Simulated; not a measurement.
# Cd(GaSe2)2: energy against strain

Cd(GaSe2)2 (I-4, 27.004 Å³/atom and stress up to 0.01 GPa in the relaxed cell, c along z) under a strain ε along a (axis x), the other axes held. PBE in a plane-wave DFT program (PAW, default set), 420 eV, 8×8×8 Γ-centred mesh, Fermi-Dirac smearing 0.05 eV; ions are relaxed, or left where forces stay under 0.02 eV/Å, within the symmetry of each cell. Against the start cell, which lies near the measured one, the relaxed cell differs by 6.8 % in volume and 2.3 % in c; the values below rest on it.

Here s stands for strain and y for E less E0.

```
strain (%)  E less E0 (meV/atom)
----------  --------------------
-1.50                       0.90
-0.75                       0.22
0.00                        0.00
0.75                        0.23
1.50                        0.90
2.25                           ?
```

Task: Using a parabola, estimate the missing y at s = 2.25 from the other rows, showing the fit.

Result: Least squares gives y = 0.000 + 0.0013·s + 0.4000·s². Residuals (row less fit): 0.002, -0.004, 0.000, 0.004, -0.002; standard error 0.004 (degrees of freedom: 2). Twice the quadratic coefficient over the volume, 2 × 0.4000 meV × 10⁴ × 0.1602 / 27.004 Å³, is the elastic constant C11 = 47.5 ± 0.3 GPa (± standard error of the fit, which holds the terms cut off). At the withheld row, y = 0.000 + 0.0013 × 2.25 + 0.4000 × 2.25² = 2.028 meV/atom. The calculation gives 1.99 meV/atom, 0.038 meV/atom below the prediction (1.9 % of the range of y in the table). The row lies outside the fitted rows, so this is an extrapolation. The scatter of the fitted rows lies at the last printed digit.

A polynomial of degree 3 through the 7 other runs of the series gives 1.99 there, so most of the miss is curvature that the fit leaves out. The start is a measured cell from the literature; how it stands against other phases or cation orders wasn't checked. Rows are the converged runs of the series near zero and its far end; series whose fitted rows scatter by over a few per cent of the range, as at a crossing or softening among them, aren't shown in this form, nor equations of state whose B0' disagrees with the runs' pressures. Most that stay on the fit to the last digits aren't either.
